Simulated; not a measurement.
**Response to strain in Sc**

Base system: Sc in the hcp (Mg type) structure (space group P6_3/mmc, No. 194; a = 3.2754 Å, c = 5.1051 Å; relaxed with 0.1 eV smearing). Axes: x lies along a and z along c of the hexagonal cell.

Strains are applied to the cell and any free atomic positions relax.

Method: plane-wave PAW DFT at the PBEsol level (unnamed code 420 eV), no spin-orbit coupling.

Candidates:
(a) uniaxial strain ε_xx = +2.00 %
(b) uniaxial strain ε_xx = +0.50 %
(c) uniaxial strain ε_xx = +3.00 %
(d) uniaxial strain ε_xx = +1.50 %
(e) uniaxial strain ε_xx = +2.50 %

Notes on the quantities. energy relative to the base: free energy F.

Task: Order them by energy relative to the base, highest first.

Result: (c) uniaxial strain ε_xx = +3.00 % (+6.5 meV/atom), (e) uniaxial strain ε_xx = +2.50 % (+4.6 meV/atom), (a) uniaxial strain ε_xx = +2.00 % (+3.0 meV/atom), (d) uniaxial strain ε_xx = +1.50 % (+1.7 meV/atom), (b) uniaxial strain ε_xx = +0.50 % (+0.2 meV/atom)

Stability against distortions was not tested. The final runs are not spin-polarised.
